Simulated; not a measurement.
# Convergence series on FeSi2 (P4/mmm, 3 atoms in the cell)

```
CELL_PARAMETERS angstrom
      2.69600     0.00000     0.00000
      0.00000     2.69600     0.00000
      0.00000     0.00000     5.14700
ATOMIC_POSITIONS crystal
  Fe 0.50000 0.50000 0.00000
  Si 0.00000 0.00000 0.27170
  Si 0.00000 0.00000 0.72830
```
Moments meant for the start (each program seeds them in its own way; μB, in the order of the atoms Fe Si Si): 4.0 0.0 0.0.

Level of theory: PBEsol, default PAW files made with PBE (plane waves).

The starting cell comes from a database of published, mostly measured structures (it also holds non-ambient and calculated ones), without a prior relaxation at this level. The moments shrank to a small part of their start, a low-spin state that need not be the lowest. The program warned that a starting moment was not kept. In the base run, with a pressure of about -4 GPa the cell is away from its equilibrium volume at this level. The program's pressure includes its estimate of the finite-basis (Pulay) stress. Without a gap the base run's mesh, 6 6 4, is coarse (it stands for a supercell whose shortest vector is 16 Å).

Held fixed: kpoints.mp_grid.shift = 0.5 0.5 0.5; hamiltonian.xc = pbesol; hamiltonian.pseudopotentials = {kind: paw} (the program's default PAW files); magnetization.spin_polarized = true; scf.occupations.method = cold; scf.occupations.width = 0.05 eV.

ΔF is the free energy per atom less that of the last row (30 30 16).

The magnetic state is not the same in all runs (site moments differ, or a search went on to a lower state), so steps between rows are not convergence errors alone.

The series runs over kpoints.mp_grid.grid = 1 1 1; 2 2 1; 3 3 2; 4 4 2; 5 5 3; 6 6 3; 6 6 4; 7 7 4; 8 8 5; 10 10 5; 12 12 6; 13 13 7; 16 16 9; 19 19 10; 24 24 13; 30 30 16.

### Question
From which setting on does the energy stay within 2 meV/atom of the last one?

### Answer
From kpoints.mp_grid.grid = 7 7 4 on; the one before it is off by 3.1 meV/atom.

```tsv
kpoints.mp_grid.grid	ΔF (meV/atom)	pressure (GPa)	largest force (eV/Å)	size of the net moment (μB/atom)	k-points	iterations
1 1 1	4570.0	54.65	1.574	0.67	1	16
2 2 1	757.7	-7.82	1.208	0.00	1	15
3 3 2	-48.0	-4.42	0.791	0.07	3	12
4 4 2	-0.58	-3.80	0.136	0.17	3	19
5 5 3	0.62	-4.19	0.042	0.03	12	16
6 6 3	2.5	-4.28	0.145	0.00	12	20
6 6 4	3.1	-4.28	0.079	0.04	12	16
7 7 4	-1.19	-4.33	0.104	0.00	20	17
8 8 5	0.17	-4.24	0.107	0.02	30	18
10 10 5	0.33	-4.34	0.073	0.02	45	16
12 12 6	-0.03	-4.42	0.054	0.00	63	16
13 13 7	-0.25	-4.42	0.048	0.00	112	17
16 16 9	-0.04	-4.39	0.070	0.00	180	18
19 19 10	0.03	-4.40	0.064	0.00	275	17
24 24 13	-0.03	-4.40	0.063	0.00	546	16
30 30 16	0.00	-4.39	0.066	0.00	960	17
```

Keys are those of the program.
